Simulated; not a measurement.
Output of an unnamed-code run (abridged):

```
WARN dft: RAYON_NUM_THREADS=1 ignored (pool sized by the plan → 1); use --threads N
Pseudopotentials: kind: paw
Pseudopotential: Pd, paw, valence charge 18
Pseudopotential: Pt, paw, valence charge 18
Crystal: 4 atoms, lattice volume = 61.456 Å³
Basis set: ecut = 420 eV, 1217 PW (Γ), exchange–correlation on 72×72×72 points (8 copies of the dense FFT grid, shifted against one another)
Bands: 45, of which v1, the nominal top of the filled ones, is band 36 counted from 1 (35 counted from 0)
Symmetry: 8 space group operations
Space group: I4mm (ITA 107), of the structure as read, at distance tolerance 3.9e-5 Å
Magnetic group: BNS 107.227 (UNI 887), of the structure as read, at distance tolerance 3.9e-5 Å
k-points: 30 of 216 (time reversal used)
PAW frozen core: Pd, regenerated for the run's functional, and the local potential with it
PAW frozen core: Pt, regenerated for the run's functional, and the local potential with it
Initial density: superposition of atomic densities (chi_scale 0.1, normalization cell)
Starting moments: Σ|m| = 3 μB on 3 of 4 sites
Initial wavefunctions: pseudopotential atomic-orbital guess
Eigensolver: davidson
Functional: x = pbesol(κ = 0.804, μ = 0.12345679012345678), c = pbesol(β = 0.046)
SCF iter   1: F=—  HF=-44062.965456 eV  |F-HF|=—  |Δ(HF+E_count)|=         —  Δρ=1.03e-1 (↑1.01e-1 ↓1.03e-1)  dr2=3.34e1  dr2_m=8.58e-1  M=0.270 μB ∫|m|=0.270 μB  β_m=0.30  ethr=3.10e-3  ⟨swp⟩=5.8  Hψ=9074  notcnv=0  defer=8
Mixer restart at iter 1: flushing history
all-band conjugate gradients solve this SCF's bands
preconditioner: auto → Kerker (q_TF=auto, 2.801 Å⁻¹)
spin=Collinear: Kerker preconditioning applied to the charge; magnetization (m = ρ↑ − ρ↓) channel mixes plain (no charge-response kernel on spin).
SCF iter   2: F=—  HF=-44058.546591 eV  |F-HF|=—  |Δ(HF+E_count)|=    4.42e0  Δρ=4.77e-2 (↑4.77e-2 ↓2.86e-2)  dr2=2.28e0  dr2_m=3.17e-1  M=0.473 μB ∫|m|=0.473 μB  β_m=0.34  ethr=3.10e-3  ⟨swp⟩=2.9  Hψ=5168  notcnv=0  defer=92
SCF iter   3: F=—  HF=-44058.306177 eV  |F-HF|=—  |Δ(HF+E_count)|=   2.40e-1  Δρ=3.23e-2 (↑3.23e-2 ↓1.74e-2)  dr2=8.71e-1  dr2_m=1.34e-1  M=0.384 μB ∫|m|=0.385 μB  β_m=0.66  ethr=3.10e-3  ⟨swp⟩=2.0  Hψ=3362  notcnv=0  defer=102
SCF iter   4: F=—  HF=-44058.265298 eV  |F-HF|=—  |Δ(HF+E_count)|=   4.09e-2  Δρ=4.13e-3 (↑4.09e-3 ↓4.13e-3)  dr2=1.89e-2  dr2_m=2.38e-3  M=0.108 μB ∫|m|=0.117 μB  β_m=0.83  ethr=1.21e-3  ⟨swp⟩=2.0  Hψ=4401  notcnv=0  defer=110
SCF iter   5: F=—  HF=-44058.260525 eV  |F-HF|=—  |Δ(HF+E_count)|=   4.77e-3  Δρ=1.17e-3 (↑9.48e-4 ↓1.17e-3)  dr2=8.46e-4  dr2_m=2.98e-4  M=0.051 μB ∫|m|=0.056 μB  β_m=0.85  ethr=2.62e-5  ⟨swp⟩=2.4  Hψ=4925  notcnv=0  defer=110
SCF iter   6: F=—  HF=-44058.260608 eV  |F-HF|=—  |Δ(HF+E_count)|=   8.33e-5  Δρ=5.61e-4 (↑5.61e-4 ↓4.90e-4)  dr2=4.84e-4  dr2_m=8.55e-5  M=0.027 μB ∫|m|=0.030 μB  β_m=0.92  ethr=1.17e-6  ⟨swp⟩=2.0  Hψ=4358  notcnv=0  defer=110
SCF iter   7: F=—  HF=-44058.260635 eV  |F-HF|=—  |Δ(HF+E_count)|=   2.75e-5  Δρ=2.32e-4 (↑2.02e-4 ↓2.32e-4)  dr2=1.43e-5  dr2_m=2.11e-5  M=0.013 μB ∫|m|=0.015 μB  β_m=0.96  ethr=6.72e-7  ⟨swp⟩=1.2  Hψ=2723  notcnv=0  defer=110
SCF iter   8: F=—  HF=-44058.260642 eV  |F-HF|=—  |Δ(HF+E_count)|=   6.51e-6  Δρ=6.35e-5 (↑6.35e-5 ↓6.13e-5)  dr2=6.93e-7  dr2_m=1.87e-6  M=0.004 μB ∫|m|=0.004 μB  β_m=0.98  ethr=1.99e-8  ⟨swp⟩=2.2  Hψ=4168  notcnv=0  defer=110
SCF iter   9: F=—  HF=-44058.260642 eV  |F-HF|=—  |Δ(HF+E_count)|=   2.88e-7  Δρ=1.28e-5 (↑9.32e-6 ↓1.28e-5)  dr2=5.83e-8  dr2_m=5.48e-8  M=0.001 μB ∫|m|=0.001 μB  β_m=0.99  ethr=9.62e-10  ⟨swp⟩=2.0  Hψ=4443  notcnv=0  defer=110
SCF iter  10: F=—  HF=-44058.260642 eV  |F-HF|=—  |Δ(HF+E_count)|=   2.00e-8  Δρ=2.28e-6 (↑2.28e-6 ↓2.26e-6)  dr2=7.87e-9  dr2_m=1.38e-9  M=0.000 μB ∫|m|=0.000 μB  β_m=1.00  ethr=8.09e-11  ⟨swp⟩=2.1  Hψ=4383  notcnv=0  defer=110
SCF iter  11: F=—  HF=-44058.260642 eV  |F-HF|=—  |Δ(HF+E_count)|=   1.03e-9  Δρ=5.64e-7 (↑5.64e-7 ↓5.35e-7)  dr2=3.45e-10  dr2_m=7.37e-11  M=0.000 μB ∫|m|=0.000 μB  β_m=1.00  ethr=1.09e-11  ⟨swp⟩=2.3  Hψ=4038  notcnv=0  defer=110
SCF iter  12: F=-44058.260642 eV  HF=-44058.260642 eV  |F-HF|=2.33e-10  |Δ(HF+E_count)|=  7.28e-12  Δρ=2.59e-7 (↑2.53e-7 ↓2.59e-7)  dr2=2.58e-10  dr2_m=3.47e-14  M=0.000 μB ∫|m|=0.000 μB  ethr=1.00e-12  ⟨swp⟩=6.7  Hψ=8197  notcnv=0
SCF 1 converged in 12 iterations: F = -44058.260642 eV  dr2 = 2.58e-10
WARN: the starting moments were not kept: the SCF closed with an absolute magnetisation of 9.0e-7 μB, where they sum to 3 μB in size (3 sites) …
SCF converged after 12 iterations
Magnetization: 0.0000 μB (36.0000 up, 36.0000 down)
Absolute magnetization: 0.0000 μB (∫|ρ↑−ρ↓|, with the PAW one-centre terms)
Spin contamination: 0.0000 ħ² per cell (⟨S²⟩ above its minimum at these occupations)
Per-site moments (μB) at R_I (Å): [(9.739319046697931e-8, 1.135260499315153), (2.5079312615327336e-7, 1.135260499315153), (2.507931260702181e-7, 1.135260499315153), (2.667983805812573e-7, 1.1496970196251772)]
Free energy (F): -44058.260642 eV
Harris-Foulkes:  -44058.260642 eV  (|F-HF|=2.33e-10)
Internal energy: -44058.027292 eV  (E = F + TS)
E sigma→0 (E₀):  -44058.143967 eV
Entropy (-TS):   -0.233351 eV (-58.338 meV/atom)
Fermi energy:    21.644318 eV
--- Per-component energies (eV) ---
  E_band       = -577.918084
  E_kinetic    = 2423.126747
  E_local      = -6269.639611  (includes V_loc(G=0)·N_el)
  E_nonlocal   = 828.231298
  E_hartree    = 2379.462590
  E_xc         = -947.380801
  E_vxc        = -1116.657935  (∫ρ·V_xc dr)
  E_paw        = -31633.386149  (= ΣΔE_a)
  E_vpaw       = -1201.904387  (= ΣTr[D̂ρ^β])
  E_aug_tail   = 0.000794  (compensation charges beyond the density's cutoff)
  E_ewald      = -10839.605628
  E_core_change = 1.163468  (= ΣΔE_core)
  E_smearing   = -0.233351  (= −TS)
  E_closure    = 0.000000  (closes the sum)
  Σ components = -44058.260642   (vs F -44058.260642, Δ=0.00e0)
--- Forces (eV/Å), atoms counted from 1 ---
  atom   1  Pd    -0.00000000    -0.00000000    -0.44408235
  atom   2  Pt     0.00000000     0.00000000     0.25524983
  atom   3  Pt     0.00000000    -0.00000000     0.25524983
  atom   4  Pt    -0.00000000     0.00000000    -0.06641633
  max |Σ_I F_I| component: 9.64e-7 eV/Å
--- Stress (GPa, compression-positive) ---
       -7.486205       0.000000      -0.000000
        0.000000      -7.486205       0.000000
       -0.000000       0.000000      -6.876564
  P = ⅓ Tr σ = -7.2830 GPa (-72.830 kbar)
  The stress holds the Pulay correction. Without it, at fixed plane waves, as pw.x and ABINIT print it: P = -7.3392 GPa
--- Band table (eV; the first three rows and the last of 60) ---
  k-point 0 ↑: bands = ["-76.7301", "-76.7038", "-76.6926", "-62.6682", "-31.0567", "-30.9983", "-30.9983", "-30.8884", "-30.8884", "-30.8500", "-30.7575", "-30.7575", "-30.7574", "-28.4188", "-28.4098", "-28.4098", "12.2489", "15.1912", "15.5673", [...]
  k-point 1 ↑: bands = ["-76.7266", "-76.7062", "-76.6936", "-62.6682", "-31.0696", "-30.9780", "-30.9437", "-30.9294", "-30.9016", "-30.8199", "-30.7994", "-30.7651", "-30.7481", "-28.4193", "-28.4141", "-28.4089", "12.9347", "15.5901", "16.0479", [...]
  k-point 2 ↑: bands = ["-76.7186", "-76.7110", "-76.6967", "-62.6682", "-31.0968", "-30.9781", "-30.9724", "-30.9210", "-30.8451", "-30.8336", "-30.7938", "-30.7864", "-30.7355", "-28.4204", "-28.4151", "-28.4072", "14.6141", "15.4931", "15.6906", [...]
  k-point 29 ↓: bands = ["-76.7232", "-76.7038", "-76.6994", "-62.6683", "-31.0453", "-31.0453", "-30.9201", "-30.8928", "-30.8469", "-30.8084", "-30.8084", "-30.7907", "-30.7907", "-28.4269", "-28.4085", "-28.4085", "14.5235", "14.9767", "15.2527", [...]
```

The structure:

```
CELL_PARAMETERS angstrom
     -1.97785     1.97785     3.92748
      1.97785    -1.97785     3.92748
      1.97785     1.97785    -3.92748
ATOMIC_POSITIONS crystal
  Pd 0.00636 0.00636 0.00000
  Pt 0.75000 0.25000 0.50000
  Pt 0.25000 0.75000 0.50000
  Pt 0.50000 0.50000 0.00000
```
Moments meant for the start (each program seeds them in its own way; μB, in the order of the atoms Pd Pt Pt Pt): 0.0 1.0 1.0 1.0.

### Question
What input produced this log?

### Answer
Other spellings and defaults could give the same log, and not every line can be read from it. The input that was run (DFT, PBEsol, plane waves, default PAW files made with PBE):

Unnamed-code input:
```yaml
crystal:
  lattice:
    - [-1.977851, 1.977851, 3.927482]
    - [1.977851, -1.977851, 3.927482]
    - [1.977851, 1.977851, -3.927482]
  atoms:
    - { symbol: Pd, position: [0.006365, 0.006365, 0.000000] }
    - { symbol: Pt, position: [0.750000, 0.250000, 0.500000], spin: 1.0 }
    - { symbol: Pt, position: [0.250000, 0.750000, 0.500000], spin: 1.0 }
    - { symbol: Pt, position: [0.500000, 0.500000, 0.000000], spin: 1.0 }
basis:
  ecutwfc: 420.0 eV
kpoints:
  mp_grid: { grid: [6, 6, 6] }
hamiltonian:
  xc: pbesol
  pseudopotentials: { kind: paw }
magnetization:
  spin_polarized: true
scf:
  occupations: { method: fermi_dirac, width: 0.1 eV }
output:
  forces: true
  eigenvalues: true
  stress: true
```

The starting cell comes from a database of computed structures (which also holds hypothetical and non-ambient phases and stackings), without a prior relaxation at this level. Its lattice was rescaled by up to half a per cent. One atom was moved a little off its site on purpose. Spin-orbit coupling is off. The starting moments vanished: the run ended non-magnetic. The program warned that a starting moment was not kept. With a pressure of about -7 GPa the cell is away from its equilibrium volume at this level. The unnamed code's pressure includes its estimate of the finite-basis (Pulay) stress.

The unnamed code is a program for electronic structure.
